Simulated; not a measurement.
## A computed series for PtSe2: point defects

The reference is a 9-atom supercell of PtSe2 in the CdI2 type structure (space group P-3m1, No. 164; layered) at its relaxed geometry.

```
CELL_PARAMETERS angstrom
      5.60871    -3.23819     0.00000
      0.00000     6.47639     0.00000
      5.60871     3.23819     4.62866
ATOMIC_POSITIONS crystal
  Pt 0.00000 0.00000 0.00000
  Pt 0.66667 0.33333 0.00000
  Pt 0.33333 0.66667 0.00000
  Se 0.06112 0.06112 0.27221
  Se 0.72779 0.39446 0.27221
  Se 0.39446 0.72779 0.27221
  Se 0.27221 0.60554 0.72779
  Se 0.93888 0.93888 0.72779
  Se 0.60554 0.27221 0.72779
```

One neutral defect a cell, atoms relaxed at fixed cell.

Computed with PBEsol-D3(BJ) (plane waves to 420 eV, PAW, no SOC), earlier PAW set.

```tsv
variant	largest displacement of a host atom from its site in the perfect cell	pressure
perfect supercell	–	0.0 GPa
Pt on a Se site (antisite), symmetric start	0.25 Å	-2.2 GPa
Pt vacancy	0.28 Å	-1.8 GPa
Se interstitial (started 2.31 Å from the nearest host atom), symmetric start	0.21 Å	22.8 GPa
Sn on a Pt site, symmetric start	0.11 Å	7.3 GPa
```

The cell is small, so the values are those of an ordered compound at a high defect concentration; dilute-limit values will differ. Defects with a symmetric start kept the site's symmetry and may sit on a saddle; the others started slightly shaken. The final runs are not spin-polarised.

The program is a quantum-chemistry and plane-wave code.
